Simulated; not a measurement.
Given:

```yaml
crystal:
  lattice:
    - [-3.74825, 3.74825, 2.47369]
    - [3.74825, -3.74825, 2.47369]
    - [3.74825, 3.74825, -2.47369]
  atoms:
    - { symbol: W, position: [0.25000, 0.75000, 0.50000] }
    - { symbol: Se, position: [0.75000, 0.25000, 0.50000] }
    - { symbol: W, position: [0.50000, 0.50000, 0.00000] }
    - { symbol: Se, position: [0.00000, 0.00000, 0.00000] }
    - { symbol: Zn, position: [0.87500, 0.37539, 0.00039] }
    - { symbol: Zn, position: [0.37500, 0.87461, 0.99961] }
    - { symbol: Zn, position: [0.12539, 0.12500, 0.50039] }
    - { symbol: Zn, position: [0.62461, 0.62500, 0.49961] }
```

Spin-polarised, with starting moments of sign W+ Se0 W+ Se0 Zn0 Zn0 Zn0 Zn0.

Computed with r2SCAN, spin-orbit coupling left out, earlier PAW set. Γ-centred 11×11×11 mesh, Fermi–Dirac width 0.05 eV.

Q: What band gap does the calculation give?

A: Zero.

Q: What is the computed largest site moment?

A: 0.89 μB.

Other magnetic orders, which the real material may have, were not ruled out. These are small ordered cells, not random alloys; other orderings at the same x differ. Whether these cells are dynamically stable was not tested. The cell was made from ZnSe by this change: x(W) = 0.5, 8 atoms, I-42d. Under x(W) = 0.5, 8 atoms, I-42d the cell changed shape so far that it is another structure.
